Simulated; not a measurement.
A 95-atom cell of O vacancy (broken-bond start) in monoclinic HfO2, charge +1, off equilibrium (a step of a relaxation). Calculation: PBE, PAW (plane waves to 420 eV). 2×2×2 shifted k-points, spin-polarised from a moment of 1 μB. The relaxation began from host sites, with small random moves and one neighbour pushed 0.95 Å away from the vacancy. Other starts of this defect can end lower.

```
95
Lattice="10.323 0.000 0.003 0.000 10.424 0.000 -1.800 0.000 10.552" Properties=species:S:1:pos:R:3 pbc="T T T"
Hf     1.288     0.142     1.007
Hf     0.581     2.000     3.338
Hf     3.474     2.841     1.550
Hf     3.046     4.998     4.200
O     -0.404     0.823     4.480
O     -0.027     1.653     1.700
O      1.903     3.919     2.538
O      2.392     1.227     2.714
O      2.819     1.338     0.116
O      4.203     3.480     3.428
O      4.676     4.324     0.801
Hf     0.344     0.226     6.384
Hf    -0.120     2.382     9.013
Hf     2.573     2.794     6.861
Hf     2.131     4.986     9.463
O     -1.314     0.891     9.745
O     -0.898     1.682     7.093
O      0.543     3.867    10.422
O      0.956     3.927     7.760
O      1.438     1.290     8.039
O      1.921     1.329     5.444
O      3.325     3.495     8.719
O      3.757     4.349     6.090
Hf     1.242     5.433     1.109
Hf     0.780     7.588     3.736
Hf     3.479     8.038     1.546
Hf     3.033    10.200     4.198
O     -0.436     6.103     4.512
O      0.036     6.924     1.847
O      1.440     9.074     5.155
O      1.879     9.162     2.514
O      2.393     6.513     2.763
O      2.817     6.556     0.117
O      4.232     8.715     3.436
O      4.679     9.525     0.795
Hf     0.331     5.454     6.423
Hf    -0.124     7.594     9.016
Hf     2.580     8.037     6.817
Hf     2.132    10.198     9.452
O     -1.318     6.105     9.762
O     -0.877     6.928     7.117
O      0.543     9.085    10.424
O      0.998     9.158     7.794
O      1.446     6.490     8.014
O      1.913     6.494     5.386
O      3.327     8.716     8.713
O      3.783     9.522     6.081
Hf     6.390     0.221     1.101
Hf     5.944     2.387     3.739
Hf     8.576     2.866     1.511
Hf     8.213     4.998     4.159
O      4.742     0.894     4.475
O      5.201     1.717     1.842
O      6.595     3.867     5.153
O      7.047     3.954     2.511
O      7.545     1.271     2.768
O      7.979     1.339     0.129
O      9.413     3.479     3.380
O      9.840     4.309     0.797
Hf     5.498     0.224     6.373
Hf     5.052     2.384     9.011
Hf     7.737     2.827     6.808
Hf     7.291     4.985     9.451
O      3.847     0.895     9.756
O      4.302     1.718     7.118
O      5.698     3.876    10.438
O      6.143     3.947     7.801
O      6.633     1.263     8.047
O      7.090     1.334     5.398
O      8.492     3.506     8.716
O      8.927     4.293     6.058
Hf     6.388     5.441     1.100
Hf     5.948     7.591     3.742
Hf     8.633     8.035     1.542
Hf     8.158    10.180     4.185
O      4.737     6.101     4.474
O      5.197     6.926     1.846
O      6.591     9.078     5.156
O      7.053     9.161     2.512
O      7.533     6.482     2.768
O      7.986     6.551     0.130
O      9.387     8.709     3.440
O      9.844     9.533     0.801
Hf     5.498     5.430     6.376
Hf     5.047     7.597     9.013
Hf     7.730     8.039     6.814
Hf     7.275    10.199     9.444
O      3.836     6.104     9.751
O      4.295     6.925     7.122
O      5.707     9.086    10.431
O      6.152     9.163     7.793
O      6.637     6.480     8.035
O      7.075     6.551     5.395
O      8.488     8.717     8.717
O      8.935     9.532     6.075
```

Which atoms (counted from 1) feel the largest forces, and how much energy is released by the end of this relaxation?


```tsv
atom	Fx	Fy	Fz	size (eV/Å)
Hf2	2.93	5.13	6.32	8.65
O6	-1.54	-1.47	-4.12	4.64
O5	-0.94	-0.89	0.00	1.29
Hf50	-0.93	0.40	-0.55	1.15
O23	-0.85	-0.65	-0.16	1.08
Hf1	0.36	-0.75	-0.59	1.02
```
Relaxation lowers the energy by 1.84 eV.
